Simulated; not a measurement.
# A computed series for Ta: response to strain

Consider Ta in the bcc (W type) structure (space group Im-3m, No. 229; relaxed with 0.1 eV smearing).

```
Ta
1.0
   -1.65304     1.65304     1.65304
    1.65304    -1.65304     1.65304
    1.65304     1.65304    -1.65304
Ta
1
Direct
  0.00000   0.00000   0.00000
```

Cartesian axes are those of the cell as printed.

Strains are applied to the cell and any free atomic positions relax; under biaxial strain the out-of-plane vector relaxes too.

Calculations: DFT with r2SCAN, PAW potentials and a 500 eV plane-wave cutoff, no spin-orbit coupling.

Candidates:
(a) biaxial strain −3.00 %, plane normal [001], relaxed out of plane
(b) biaxial strain −0.50 %, plane normal [001], relaxed out of plane
(c) biaxial strain −1.00 %, plane normal [001], relaxed out of plane
(d) biaxial strain −1.50 %, plane normal [001], relaxed out of plane
(e) biaxial strain −2.00 %, plane normal [001], relaxed out of plane

Notes on the quantities. energy relative to the base: free energy F.

Question: Order them by energy relative to the base, highest first.

Answer: (a) biaxial strain −3.00 %, plane normal [001], relaxed out of plane (+26 meV/atom), (e) biaxial strain −2.00 %, plane normal [001], relaxed out of plane (+11 meV/atom), (d) biaxial strain −1.50 %, plane normal [001], relaxed out of plane (+6.3 meV/atom), (c) biaxial strain −1.00 %, plane normal [001], relaxed out of plane (+2.7 meV/atom), (b) biaxial strain −0.50 %, plane normal [001], relaxed out of plane (+0.7 meV/atom)

No phonon test of stability was made. The final runs are not spin-polarised.
